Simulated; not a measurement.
A structure of (CdO)12/(ZnS)8 wurtzite (0001) superlattice on CdO (CdO and ZnS held in this type, which need not be the stable form) off equilibrium:

```yaml
crystal:
  lattice:
    - [3.66995, 0.00000, 0.00000]
    - [-1.83498, 3.17827, 0.00000]
    - [0.00000, 0.00000, 61.03870]
  atoms:
    - { symbol: Cd, position: [0.33333, 0.66667, 0.00315] }
    - { symbol: O, position: [0.33333, 0.66667, 0.03902] }
    - { symbol: Cd, position: [0.66667, 0.33333, 0.05016] }
    - { symbol: O, position: [0.66667, 0.33333, 0.08644] }
    - { symbol: Cd, position: [0.33333, 0.66667, 0.09762] }
    - { symbol: O, position: [0.33333, 0.66667, 0.13393] }
    - { symbol: Cd, position: [0.66667, 0.33333, 0.14509] }
    - { symbol: O, position: [0.66667, 0.33333, 0.18146] }
    - { symbol: Cd, position: [0.33333, 0.66667, 0.19262] }
    - { symbol: O, position: [0.33333, 0.66667, 0.22906] }
    - { symbol: Cd, position: [0.66667, 0.33333, 0.24022] }
    - { symbol: O, position: [0.66667, 0.33333, 0.27673] }
    - { symbol: Cd, position: [0.33333, 0.66667, 0.28790] }
    - { symbol: O, position: [0.33333, 0.66667, 0.32447] }
    - { symbol: Cd, position: [0.66667, 0.33333, 0.33566] }
    - { symbol: O, position: [0.66667, 0.33333, 0.37227] }
    - { symbol: Cd, position: [0.33333, 0.66667, 0.38348] }
    - { symbol: O, position: [0.33333, 0.66667, 0.42014] }
    - { symbol: Cd, position: [0.66667, 0.33333, 0.43134] }
    - { symbol: O, position: [0.66667, 0.33333, 0.46804] }
    - { symbol: Cd, position: [0.33333, 0.66667, 0.47918] }
    - { symbol: O, position: [0.33333, 0.66667, 0.51597] }
    - { symbol: Cd, position: [0.66667, 0.33333, 0.52692] }
    - { symbol: O, position: [0.66667, 0.33333, 0.56424] }
    - { symbol: Zn, position: [0.33333, 0.66667, 0.57214] }
    - { symbol: S, position: [0.33333, 0.66667, 0.61096] }
    - { symbol: Zn, position: [0.66667, 0.33333, 0.62538] }
    - { symbol: S, position: [0.66667, 0.33333, 0.66388] }
    - { symbol: Zn, position: [0.33333, 0.66667, 0.67860] }
    - { symbol: S, position: [0.33333, 0.66667, 0.71709] }
    - { symbol: Zn, position: [0.66667, 0.33333, 0.73179] }
    - { symbol: S, position: [0.66667, 0.33333, 0.77027] }
    - { symbol: Zn, position: [0.33333, 0.66667, 0.78493] }
    - { symbol: S, position: [0.33333, 0.66667, 0.82337] }
    - { symbol: Zn, position: [0.66667, 0.33333, 0.83798] }
    - { symbol: S, position: [0.66667, 0.33333, 0.87638] }
    - { symbol: Zn, position: [0.33333, 0.66667, 0.89097] }
    - { symbol: S, position: [0.33333, 0.66667, 0.92939] }
    - { symbol: Zn, position: [0.66667, 0.33333, 0.94382] }
    - { symbol: S, position: [0.66667, 0.33333, 0.98215] }
```

Method: PBE (plane waves to 420 eV, PAW). No spin–orbit coupling. Its k-point mesh 12×12×1, Fermi–Dirac width 0.01 eV.

Question: What forces act on the atoms (eV/Å, in the order given), and what is the pressure?

Answer: 
```json
[
 {"atom": "Cd1", "Fx": "0.000", "Fy": "0.000", "Fz": "-0.007"},
 {"atom": "O2", "Fx": "0.000", "Fy": "0.000", "Fz": "-0.198"},
 {"atom": "Cd3", "Fx": "0.000", "Fy": "0.000", "Fz": "0.248"},
 {"atom": "O4", "Fx": "0.000", "Fy": "0.000", "Fz": "-0.129"},
 {"atom": "Cd5", "Fx": "0.000", "Fy": "0.000", "Fz": "0.081"},
 {"atom": "O6", "Fx": "0.000", "Fy": "0.000", "Fz": "-0.024"},
 {"atom": "Cd7", "Fx": "0.000", "Fy": "0.000", "Fz": "0.021"},
 {"atom": "O8", "Fx": "0.000", "Fy": "0.000", "Fz": "0.015"},
 {"atom": "Cd9", "Fx": "0.000", "Fy": "0.000", "Fz": "-0.004"},
 {"atom": "O10", "Fx": "0.000", "Fy": "0.000", "Fz": "0.030"},
 {"atom": "Cd11", "Fx": "0.000", "Fy": "0.000", "Fz": "-0.015"},
 {"atom": "O12", "Fx": "0.000", "Fy": "0.000", "Fz": "0.035"},
 {"atom": "Cd13", "Fx": "0.000", "Fy": "0.000", "Fz": "-0.019"},
 {"atom": "O14", "Fx": "0.000", "Fy": "0.000", "Fz": "0.037"},
 {"atom": "Cd15", "Fx": "0.000", "Fy": "0.000", "Fz": "-0.022"},
 {"atom": "O16", "Fx": "0.000", "Fy": "0.000", "Fz": "0.037"},
 {"atom": "Cd17", "Fx": "0.000", "Fy": "0.000", "Fz": "-0.026"},
 {"atom": "O18", "Fx": "0.000", "Fy": "0.000", "Fz": "0.037"},
 {"atom": "Cd19", "Fx": "0.000", "Fy": "0.000", "Fz": "-0.033"},
 {"atom": "O20", "Fx": "0.000", "Fy": "0.000", "Fz": "0.031"},
 {"atom": "Cd21", "Fx": "0.000", "Fy": "0.000", "Fz": "-0.013"},
 {"atom": "O22", "Fx": "0.000", "Fy": "0.000", "Fz": "-0.013"},
 {"atom": "Cd23", "Fx": "0.000", "Fy": "0.000", "Fz": "0.150"},
 {"atom": "O24", "Fx": "0.000", "Fy": "0.000", "Fz": "-0.067"},
 {"atom": "Zn25", "Fx": "0.000", "Fy": "0.000", "Fz": "-0.121"},
 {"atom": "S26", "Fx": "0.000", "Fy": "0.000", "Fz": "-0.017"},
 {"atom": "Zn27", "Fx": "0.000", "Fy": "0.000", "Fz": "-0.012"},
 {"atom": "S28", "Fx": "0.000", "Fy": "0.000", "Fz": "0.037"},
 {"atom": "Zn29", "Fx": "0.000", "Fy": "0.000", "Fz": "0.015"},
 {"atom": "S30", "Fx": "0.000", "Fy": "0.000", "Fz": "-0.028"},
 {"atom": "Zn31", "Fx": "0.000", "Fy": "0.000", "Fz": "0.031"},
 {"atom": "S32", "Fx": "0.000", "Fy": "0.000", "Fz": "-0.048"},
 {"atom": "Zn33", "Fx": "0.000", "Fy": "0.000", "Fz": "0.035"},
 {"atom": "S34", "Fx": "0.000", "Fy": "0.000", "Fz": "-0.055"},
 {"atom": "Zn35", "Fx": "0.000", "Fy": "0.000", "Fz": "0.035"},
 {"atom": "S36", "Fx": "0.000", "Fy": "0.000", "Fz": "-0.049"},
 {"atom": "Zn37", "Fx": "0.000", "Fy": "0.000", "Fz": "0.055"},
 {"atom": "S38", "Fx": "0.000", "Fy": "0.000", "Fz": "-0.094"},
 {"atom": "Zn39", "Fx": "0.000", "Fy": "0.000", "Fz": "0.158"},
 {"atom": "S40", "Fx": "0.000", "Fy": "0.000", "Fz": "-0.092"}
]
```

Pressure: 1.67 GPa.
